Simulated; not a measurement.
Gap of a bare wurtzite CdS nanowire along [0001], 12 atoms a period at several levels, all on one geometry.

Levels: PBE (plane waves to 420 eV, PAW); PBE with spin-orbit coupling run with an electronic-structure code; r2SCAN (plane waves to 500 eV, PAW). Unmarked values and the geometry are of the first. Mesh 1×1×6. No spin polarisation, so a magnetic state wasn't tested. One-dimensional cell, images about 11 Å apart. An idealised model, cut from the bulk lattice. It keeps the symmetry and period of its start, so it need not be a minimum against all distortions.

| level | gap (eV) |
|---|---|
| PBE | 2.31 |
| PBE+SOC | 2.31 |
| r2SCAN | (withheld) |

Task: What belongs in the gaps?

Result: 
- r2SCAN, gap (eV): 2.70
